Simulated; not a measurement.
Terminations of the (111) surface of fcc Ni, ferromagnetic, measured from the surface 'clean 1x1'. Atoms come from or go to: Al: fcc Al, Fe: bcc Fe, ferromagnetic, Ga: alpha gallium, Ir: fcc Ir, Mg: hcp Mg, Mn: fcc-type Mn, layered antiferromagnet, Ni: fcc Ni, ferromagnetic, Si: silicon, Sn: beta tin, Te: trigonal Te. ΔE is the energy of forming the row's surface from that one (negative: more stable at these reservoirs); the vacuum level's shift is aligned on the shared bottom. No zero-point or thermal terms. These are constructed structures in small cells; real faces may alloy, dewet or reconstruct in larger ones, and not all known structures of the face are among them. Slabs of about 10 Å with all that they carry, Fermi-Dirac smearing of 0.1 eV. Bottom of the slabs: a bare face, its two planes held. Relaxed from the named starts with such symmetry as they have, on meshes of like density; energies extrapolated to zero smearing; no spin-orbit coupling, no U. Spin-polarised runs, if any, are marked in brackets, and their order is one that fits the cell; the others ran without spin. Where a second, spin-polarised start was run, the lower counts. A dash marks a value that is undefined for that row (no clear gap, or no work function of a gapped slab) or was not read reliably on its mesh.

Level of theory: PBE (plane waves to 420 eV, PAW).

| surface | atoms added per 1x1 | ΔE per 1x1 (eV) | shift of the vacuum level (eV) | work function (eV) |
|---|---|---|---|---|
| a pseudomorphic layer of Mn in the host's stacking [spin, 1.8 μB a cell; Mn opposed to the Ni host, its moment fallen from a start of 4 μB to about 1.2 μB, other orders within the layer not tried] | +1 Mn | 0.50 | 0.20 | 5.27 |
| a pseudomorphic layer of Ir in the host's stacking [spin, 4.2 μB a cell] | +1 Ir | ___ | 0.40 | 5.46 |
| (√3x√3)R30° surface alloy, Al on one Ni site of the top plane [spin, 9.6 μB a cell] | +0.333 Al, -0.333 Ni | ___ | -0.16 | 4.90 |
| (√3x√3)R30° layer of Te, one a cell, on the site that continues the host's stacking [spin, 10.8 μB a cell] | +0.333 Te | -0.53 | -0.69 | 4.37 |
| a pseudomorphic layer of Ir in the other hollow [spin, 4.2 μB a cell] | +1 Ir | 0.49 | 0.41 | 5.46 |
| a layer of Fe in place of the second plane [spin, 5.8 μB a cell] | +1 Fe, -1 Ni | ___ | -0.21 | 4.85 |
| a pseudomorphic layer of Sn in the host's stacking [spin, 3.4 μB a cell] | +1 Sn | 3.10 | -1.90 | 3.17 |
| clean 1x1 [spin, 3.9 μB a cell] | none | 0.00 | 0.00 | 5.06 |
| a layer of Ga in place of the third plane [spin, 2.5 μB a cell] | +1 Ga, -1 Ni | 0.16 | 0.10 | 5.18 |
| a layer of Si in place of the third plane [spin, 2.1 μB a cell] | -1 Ni, +1 Si | ___ | 0.14 | 5.21 |
| a layer of Ir in place of the second plane [spin, 3.2 μB a cell] | +1 Ir, -1 Ni | 0.72 | 0.26 | 5.32 |
| a layer of Mg in place of the second plane [spin, 2.1 μB a cell] | +1 Mg, -1 Ni | 0.65 | -0.11 | 4.95 |

Task: Complete the blanks.

Result: 
- a pseudomorphic layer of Ir in the host's stacking [spin, 4.2 μB a cell], ΔE per 1x1 (eV): 0.48
- (√3x√3)R30° surface alloy, Al on one Ni site of the top plane [spin, 9.6 μB a cell], ΔE per 1x1 (eV): -0.57
- a layer of Fe in place of the second plane [spin, 5.8 μB a cell], ΔE per 1x1 (eV): -0.12
- a layer of Si in place of the third plane [spin, 2.1 μB a cell], ΔE per 1x1 (eV): -0.42
